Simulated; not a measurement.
Zincblende ZnO (not the stable wurtzite phase) under load (space group I-4m2), PBEsol with spin-orbit coupling, rigid bands run with an electronic-structure code. Condition of this run: uniaxial stress zz = 2 GPa (compression positive) (the target of the relaxation). Band gap 0.51 eV, N_c = 1.14e18 cm⁻³ and N_v = 2.89e19 cm⁻³ at 300 K, conductivity masses along x (a = (0.00, 2.32, 2.18) Å; b = (2.32, 0.00, 2.18) Å; c = (2.32, 2.32, 0.00) Å) of 0.148 mₑ (electrons) and 1.43 mₑ (holes). Take k_BT = 0.02585 eV.

Problem. Find the intrinsic carrier density and the intrinsic Fermi level.

Solution. n_i = √(N_c N_v) exp(−E_g/2k_BT) = 5.74e18 × exp(−9.86) = 3.0e14 cm⁻³. The level lies (k_BT/2) ln(N_v/N_c) = 42 meV from mid-gap (positive towards the conduction band). Each 0.1 eV added to the gap lowers n_i by a factor of 6.9.

Problem. What thermal injection velocity √(2k_BT/πm) limits a ballistic channel along the direction named?

Solution. 1.40e7 cm/s for electrons and 4.50e6 cm/s for holes, a ratio of √(m_h/m_e) = 3.11, for dilute carriers.

Rigid bands with the computed gap, which PBEsol puts far too low for ZnO, so that the real intrinsic density is lower by many orders of magnitude; masses take one relaxation time for all states.
